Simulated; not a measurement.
The reference is K2Te in the anti-fluorite structure (space group Fm-3m, No. 225).

```
K2Te
1.0
    0.00000     4.04545     4.04545
    4.04545     0.00000     4.04545
    4.04545     4.04545     0.00000
K Te
2 1
Cartesian
  2.02273   2.02273   2.02273
  6.06818   6.06818   6.06818
  0.00000   0.00000   0.00000
```

Cartesian axes are those of the cell as printed.

The values are results of PBEsol (PAW, no SOC), not measurements.

Now apply this change: an isotropic linear strain of −1.00 %, atoms relaxed at fixed cell.

Predict the stress tensor and what it implies for the stiffness.

Stress of the strained cell less that of the base (GPa, compression positive):
```
   0.46    0.00    0.00
   0.00    0.46    0.00
   0.00    0.00    0.46
```

Then B = −ΔP/(ΔV/V₀) with ΔV/V₀ = -0.0297 gives secant stiffness values (nonlinear terms included at this strain): B ≈ 16 GPa.

Whether these cells are dynamically stable was not tested.
